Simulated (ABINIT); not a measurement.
ABINIT run on IrRu3 (P6_3/mmc, 8 atoms in the cell): self-consistent single point

Computed with PBEsol, norm-conserving pseudopotentials (PseudoDojo nc-sr-04 PBEsol standard) (plane waves; ABINIT).

The input file:

```
# IrRu3, PseudoDojo nc-sr-04 PBEsol standard
pp_dirpath "./"
pseudos "Ru.upf, Ir.upf"
acell 5.3041737517 5.3041737517 4.2123530000 Angstrom
rprim
         1.0000000000    0.0000000109    0.0000000000
        -0.5000000094    0.8660253984    0.0000000000
         0.0000000000    0.0000000000    1.0000000000
natom 8
ntypat 2
znucl 44 77
typat 1 1 1 1 1 1 2 2
xcart
        -0.0000000313    2.8786439766    1.9900483776
         5.0117177910    5.8019060343    5.9701451327
         7.5304568803    1.4393220701    5.9701451327
        -2.5187391206    7.2412279408    1.9900483776
         2.5187389632    7.2412279955    1.9900483776
         2.4929787965    1.4393220154    5.9701451327
        -0.0000000629    5.7870333043    5.9701451327
         5.0117178226    2.8935167066    1.9900483776
ecut 42 Ha
ixc -116133
occopt 7
tsmear 0.00999582
nband 81
kptopt 1
ngkpt 5 5 5
nshiftk 1
shiftk 0 0 0
nstep 50
toldfe 1.0e-09
prtwf 0
prtden 0
enunit 2
```

The program printed (abridged):

```
 Symmetries : space group P6_3/m m c (#194); Bravais hP (primitive hexag.)

 -outvars: echo values of preprocessed input variables --------
            acell      1.0023435752E+01  1.0023435752E+01  7.9601935450E+00 Bohr
             ecut      4.20000000E+01 Hartree
           enunit           2
              ixc     -116133
         kptrlatt        5    0    0      0    5    0      0    0    5
          kptrlen      3.98009677E+01
            natom           8
            nband          81
            ngfft          60      60      48
             nkpt          15
            nstep          50
             nsym          24
           ntypat           2
           occopt           7
            rprim      1.0000000000E+00  1.0900000000E-08  0.0000000000E+00
                      -5.0000000940E-01  8.6602539840E-01  0.0000000000E+00
                       0.0000000000E+00  0.0000000000E+00  1.0000000000E+00
          spgroup         194
           toldfe      1.00000000E-09 Hartree
           tsmear      9.99582000E-03 Hartree
            typat      1  1  1  1  1  1  2  2
             xred      1.6580999852E-01  3.3161999925E-01  2.4999999782E-01
                       8.3418999704E-01  6.6837999629E-01  7.4999999782E-01
                       8.3418999704E-01  1.6580999851E-01  7.4999999782E-01
                       1.6580999852E-01  8.3418999703E-01  2.4999999782E-01
                       6.6837999630E-01  8.3418999703E-01  2.4999999782E-01
                       3.3161999926E-01  1.6580999851E-01  7.4999999782E-01
                       3.3333333112E-01  6.6666666443E-01  7.4999999782E-01
                       6.6666666445E-01  3.3333333110E-01  2.4999999782E-01
            znucl       44.00000   77.00000

== DATASET  1 ==================================================================

 Real(R)+Recip(G) space primitive vectors, cartesian coordinates (Bohr,Bohr^-1):
 R(1)= 10.0234358  0.0000001  0.0000000  G(1)=  0.0997662  0.0576000  0.0000000
 R(2)= -5.0117180  8.6805499  0.0000000  G(2)= -0.0000000  0.1152001  0.0000000
 R(3)=  0.0000000  0.0000000  7.9601935  G(3)=  0.0000000  0.0000000  0.1256251
 Unit cell volume ucvol=  6.9260796E+02 bohr^3
 Angles (23,13,12)=  9.00000000E+01  9.00000000E+01  1.20000000E+02 degrees

 getcut: wavevector=  0.0000  0.0000  0.0000  ngfft=  60  60  48
         ecut(hartree)=     42.000   => boxcut(ratio)=   2.05185

12 -116133 2 -1 1584                          pspcod,pspxc,lmax,lloc,mmax
     nproj     2     2     2     0

12 -116133 3 -1 1304                          pspcod,pspxc,lmax,lloc,mmax
     nproj     2     2     2     2

   2.29125385E+04                                ecore*ucvol(ha*bohr**3)

_setup2: Arith. and geom. avg. npw (full set) are    9003.288    9003.278

--- !BeginCycle
solver: {iscf: 7, nstep: 50, nline: 4, wfoptalg: 0, }
tolerances: {toldfe: 1.00E-09, }
...

     iter   Etot(hartree)      deltaE(h)  residm     vres2
 ETOT  1  -834.64294564520    -8.346E+02 2.643E-01 3.598E+03
 ETOT  2  -827.05651426060     7.586E+00 5.619E-02 6.150E+04
 ETOT  3  -835.74989017551    -8.693E+00 4.567E-02 9.177E+02
 ETOT  4  -835.87924323008    -1.294E-01 1.753E-02 7.029E+01
 ETOT  5  -835.88410869866    -4.865E-03 7.383E-03 2.564E+01
 ETOT  6  -835.88726532917    -3.157E-03 3.818E-03 5.090E-01
 ETOT  7  -835.88732436207    -5.903E-05 4.063E-03 6.002E-03
 ETOT  8  -835.88732516780    -8.057E-07 3.218E-03 3.816E-05
 ETOT  9  -835.88732517507    -7.271E-09 3.038E-03 5.514E-07
 ETOT 10  -835.88732517515    -7.390E-11 2.267E-03 9.944E-08
 ETOT 11  -835.88732517516    -1.637E-11 3.637E-03 7.928E-10

 At SCF step   11, etot is converged :
  for the second time, diff in etot=  1.637E-11 < toldfe=  1.000E-09

 Cartesian components of stress tensor (hartree/bohr^3)
  sigma(1 1)= -7.39775651E-04  sigma(3 2)=  0.00000000E+00
  sigma(2 2)= -7.39775658E-04  sigma(3 1)=  0.00000000E+00
  sigma(3 3)= -6.50861091E-04  sigma(2 1)= -2.15441044E-12

 ----iterations are completed or convergence reached----

 reduced coordinates (array xred) for    8 atoms
       0.165809998523      0.331619999247      0.249999997818
       0.834189997042      0.668379996285      0.749999997818
       0.834189997042      0.165809998507      0.749999997818
       0.165809998523      0.834189997026      0.249999997818
       0.668379996302      0.834189997026      0.249999997818
       0.331619999264      0.165809998507      0.749999997818
       0.333333331116      0.666666664433      0.749999997818
       0.666666664450      0.333333331100      0.249999997818
 cartesian forces (eV/Angstrom) at end:
    1      0.00000000009349    -0.00857747694900     0.00000000000000
    2     -0.00000000009349     0.00857747694900    -0.00000000000000
    3      0.00742831298552    -0.00428873839387    -0.00000000000000
    4     -0.00742831298552     0.00428873839387     0.00000000000000
    5      0.00742831289203     0.00428873855513    -0.00000000000000
    6     -0.00742831289203    -0.00428873855513     0.00000000000000
    7      0.00000000000000     0.00000000000000    -0.00000000000000
    8     -0.00000000000000    -0.00000000000000    -0.00000000000000
 frms,max,avg= 4.2887385E-03 8.5774769E-03   0.000E+00  0.000E+00  0.000E+00 e/A
 length scales= 10.023435751954 10.023435751954  7.960193545039 bohr
              =  5.304173751700  5.304173751700  4.212353000000 angstroms
 Fermi (or HOMO) energy (hartree) =   0.70972   Average Vxc (hartree)=  -0.56283
 Eigenvalues (hartree) for nkpt=  15  k points:
 kpt#   1, nband= 81, wtk=  0.00800, kpt=  0.0000  0.0000  0.0000 (reduced coord)
  -2.70819   -2.70817   -1.98329   -1.97787   -1.97787   -1.97684   -1.97471   -1.97471
  -1.12293   -1.12222   -1.12103   -1.12103   -1.12032   -1.12032   -0.89849   -0.89740
  -0.88988   -0.88613   -0.88613   -0.88477   -0.88477   -0.88315   -0.88315   -0.87534
   [... 8 lines left out ...]
      occupation numbers for kpt#   1
   2.00000    2.00000    2.00000    2.00000    2.00000    2.00000    2.00000    2.00000
   2.00000    2.00000    2.00000    2.00000    2.00000    2.00000    2.00000    2.00000
   2.00000    2.00000    2.00000    2.00000    2.00000    2.00000    2.00000    2.00000
   [... 8 lines left out ...]
 prteigrs : prtvol=0 or 1, do not print more k-points.

 Fermi (or HOMO) energy (eV) =  19.31246   Average Vxc (eV)= -15.31527
 Eigenvalues (   eV  ) for nkpt=  15  k points:
 kpt#   1, nband= 81, wtk=  0.00800, kpt=  0.0000  0.0000  0.0000 (reduced coord)
 -73.69363  -73.69301  -53.96811  -53.82060  -53.82060  -53.79246  -53.73446  -53.73446
 -30.55644  -30.53727  -30.50491  -30.50491  -30.48554  -30.48554  -24.44919  -24.41940
 -24.21475  -24.11278  -24.11278  -24.07591  -24.07591  -24.03182  -24.03182  -23.81925
   [... 8 lines left out ...]
 prteigrs : prtvol=0 or 1, do not print more k-points.

--- !EnergyTerms
comment             : Components of total free energy in Hartree
kinetic             :  2.60377779105488E+02
hartree             :  1.07558650079807E+02
xc                  : -1.45114019151683E+02
Ewald energy        : -6.89762310612250E+02
psp_core            :  3.30815406750634E+01
local_psp           : -4.60250255258327E+02
non_local_psp       :  5.82296870767728E+01
internal            : -8.35878928085129E+02
'-kT*entropy'       : -8.39709003474465E-03
total_energy        : -8.35887325175164E+02
total_energy_eV     : -2.27456508690500E+04
band_energy         : -4.21718936009803E+01
...

-Cartesian components of stress tensor (GPa)         [Pressure=  2.0893E+01 GPa]
- sigma(1 1)= -2.17649474E+01  sigma(3 2)=  0.00000000E+00
- sigma(2 2)= -2.17649476E+01  sigma(3 1)=  0.00000000E+00
- sigma(3 3)= -1.91489912E+01  sigma(2 1)= -6.33849329E-08

 Calculation completed.
```

The run converged in 11 iterations.

The starting cell comes from a database of computed structures (which also holds hypothetical and non-ambient phases and stackings), without a prior relaxation at this level. Its lattice was rescaled by a random factor within 2.5 % of one. Spin polarisation is off. With a pressure of about 21 GPa the cell is away from its equilibrium volume at this level.

Cost on one core of a shared machine: roughly 20 min.
